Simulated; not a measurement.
Band offset of SrTiO3/SrSnO3 (001) on KTaO3 by the potential line-up, from a (001) superlattice of 4 unit cells of SrTiO3 and 4 of SrSnO3 (both in the cubic perovskite type), in-plane lattice that of KTaO3; the cell holds Sr8O24Ti4Sn4 (SrSnO3 held in this type, which need not be the stable form; untilted and non-polar, as the cell's symmetry holds it, where a distortion can lie lower). Offsets are the edge of SrSnO3 less that of SrTiO3.

Methods: PBE (plane waves to 420 eV, PAW); HSE06 (plane waves to 420 eV, PAW). Geometries and values that name no level are of the first. Spin–orbit coupling is left out; the runs are not spin-polarised. Its k-point mesh 6×6×1, Fermi–Dirac width 0.01 eV. HSE06 ran on meshes of its own (5×5×5); its edges and gaps are taken over the mesh and over extra points off it, mostly where PBE has its edges.

```
quantity (eV)                                        SrTiO3  SrSnO3
---------------------------------------------------  ------  ------
valence edge over the bulk's mean potential (HSE06)   4.539   3.136
conduction edge over the same (HSE06)                 7.699   6.198
```

In the superlattice the mean electrostatic potential energy in SrSnO3 lies +0.993 eV against that in SrTiO3 (PBE).

**Question.** Work out the offsets and the type of alignment.

**Answer.** Valence: 3.136 − (4.539) + (+0.993) = -0.41 eV. Conduction: 6.198 − (7.699) + (+0.993) = -0.51 eV. The junction is type II (staggered).
